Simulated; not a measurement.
A working input for LuZnFeO4 (R3m, 7 atoms in the cell) (DFT, PBEsol, plane waves, default PAW files made with PBE):

Input:
```yaml
crystal:
  lattice:
    - [1.698970, 0.980901, 8.529564]
    - [-1.698970, 0.980901, 8.529564]
    - [0.000000, -1.961802, 8.529564]
  atoms:
    - { symbol: Lu, position_ang: [0.000000, 0.000000, 0.077534] }
    - { symbol: Zn, position_ang: [0.000000, -0.000000, 5.610065] }
    - { symbol: Fe, position_ang: [-0.000000, -0.000000, 20.129268], spin: 4.0 }
    - { symbol: O, position_ang: [-0.000000, 0.000000, 3.070899] }
    - { symbol: O, position_ang: [0.000000, 0.000000, 22.134909] }
    - { symbol: O, position_ang: [-0.000000, 0.000000, 7.579626] }
    - { symbol: O, position_ang: [0.000000, -0.000000, 18.163289] }
kpoints:
  mp_grid: { grid: [4, 4, 4] }
hamiltonian:
  xc: pbesol
  pseudopotentials: { kind: paw }
magnetization:
  spin_polarized: true
scf:
  occupations: { method: gaussian, width: 0.01 }
output:
  forces: true
  eigenvalues: true
  stress: true
```

The run converged in 25 iterations: free energy E − TS (on the zero of these files) -24588.9846 eV; Fermi level (on the code's own zero) 10.93 eV; pressure -4.56 GPa; largest force (vector length) 0.711 eV/Å; size of the cell's spin moment 3.88 μB. Each of these slips is then made, one at a time:

(1)
```diff
-    - { symbol: Fe, position_ang: [-0.000000, -0.000000, 20.129268], spin: 4.0 }
+    - { symbol: Fe, position_ang: [-0.000000, -0.000000, 20.129268] }
-magnetization:
-  spin_polarized: true
```

(2)
```diff
-  mp_grid: { grid: [4, 4, 4] }
+  mp_grid: { grid: [1, 1, 1] }
```

Q: What happens in each case?

A: 
(1) No spin polarisation for a cell with magnetic atoms. The run converged in 17 iterations without an error; against the sound input the free energy goes up by 127 meV/atom, the pressure goes from -4.56 to -10.14 GPa, the largest force goes from 0.711 to 1.007 eV/Å and the net moment of 0.55 μB/atom is absent without spin.

(2) A single k-point for a small cell that is metallic at this level (PBEsol without a U, parallel moments; the real Fe³⁺ oxide is an insulator). The run converged in 18 iterations without an error; against the sound input the free energy goes up by 957 meV/atom, the pressure goes from -4.56 to 7.62 GPa, the largest force goes from 0.711 to 4.102 eV/Å and the size of the net moment goes from 0.55 to 0.71 μB/atom.

The starting cell comes from a database of computed structures (which also holds hypothetical and non-ambient phases and stackings), without a prior relaxation at this level. It is an ordered model with Zn and Fe on separate sites, which the real compound mixes on one site. Its lattice was rescaled by a random factor within 2.5 % of one. With one magnetic atom in the cell only a parallel order is possible. In the base run, with a pressure of about -5 GPa the cell is away from its equilibrium volume at this level. The program's pressure includes its estimate of the finite-basis (Pulay) stress. Without a gap this mesh is coarse (it stands for a supercell whose shortest vector is 14 Å).

Left out of this page: 3 runs of the series outside the window shown, repeating another row's setting, or not comparable.
